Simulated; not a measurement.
Sc on the Si site (Sc_Si) (metastable 2H silicon carbide host)

These are PBE, PAW (plane waves to 420 eV) values and carry that method's errors. A 3×2×2 supercell of 96 sites was used; the energies come from a 2×2×2 shifted sampling of its zone. Site at the start: the Si site. Charged cells carry a point-charge image correction with potential alignment at far atoms. Dielectric constants: PBE linear response of the host. Host gap at this level: 2.31 eV. A cell of this size leaves errors of a few tenths of an eV. PBE underestimates the host's gap, which shifts levels and can delocalise carriers. Spin–orbit coupling is left out. Each state is the lowest found from its start.

Formation energies E_f are given with the Fermi level at the valence-band maximum. Chemical conditions: C-rich (Δμ(Si) = -0.40 eV, Δμ(Sc) = -0.99 eV, bounded by Sc5Si3 (P6_3/mcm); only phases computed here count, gases as isolated molecules at 0 K); Si-rich (Δμ(Si) = 0.00 eV, Δμ(Sc) = -1.23 eV, bounded by Sc5Si3 (P6_3/mcm); only phases computed here count, gases as isolated molecules at 0 K). Reference phases: Sc: hcp Sc, Si: silicon.

```json
[
 {"charge": "+1*", "moment (μB)": "not spin-polarised", "largest move off a lattice site (Å)": "0.28", "image correction with alignment (eV)": "–", "E_f, C-rich (eV)": "–", "E_f, Si-rich (eV)": "–"},
 {"charge": "0", "moment (μB)": "1.0", "largest move off a lattice site (Å)": "0.28", "image correction with alignment (eV)": "0.00", "E_f, C-rich (eV)": "3.19", "E_f, Si-rich (eV)": "3.83"},
 {"charge": "−1", "moment (μB)": "not spin-polarised", "largest move off a lattice site (Å)": "0.25", "image correction with alignment (eV)": "0.07", "E_f, C-rich (eV)": "3.39", "E_f, Si-rich (eV)": "4.03"}
]
```

* At this level the carrier isn't localised at the defect: at charge +1 holes occupy the valence band. Such a state is shallow or no state of the defect, and this cell gives it no level.

Transition levels above the valence-band maximum: ε(0/−1) = 0.21 eV. On the lower envelope of the bound states, inside the gap: (0/−1) at 0.21 eV.

Flagged in the runs: a host whose relaxation on this sampling wasn't shown to rest.
